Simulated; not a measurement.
A structure of GaN-ML on WS2 (WS2 trigonal-prismatic (1H); facing N atop S, held by symmetry; GaN-ML a predicted or substrate-bound sheet, here free; layers strained to one cell) off equilibrium:

```
CELL_PARAMETERS angstrom
      3.15936     0.00000     0.00000
     -1.57968     2.73608     0.00000
      0.00000     0.00000    24.49000
ATOMIC_POSITIONS crystal
  S  0.66667 0.33333 0.36750
  W  0.33333 0.66667 0.43160
  S  0.66667 0.33333 0.49571
  Ga 0.00000 0.00000 0.63250
  N  0.66667 0.33333 0.63250
```

Method: PBE+D3(BJ) (plane waves to 420 eV, PAW). No spin–orbit coupling. Its k-point mesh 12×12×1, Fermi–Dirac width 0.01 eV. A dipole correction is on.

Question: What forces act on the atoms (eV/Å, in the order given)?

Answer: 
| atom | Fx | Fy | Fz |
|---|---|---|---|
| S1 | 0.000 | 0.000 | -0.123 |
| W2 | 0.000 | 0.000 | -0.011 |
| S3 | 0.000 | 0.000 | 0.032 |
| Ga4 | 0.000 | 0.000 | -0.008 |
| N5 | 0.000 | 0.000 | 0.110 |
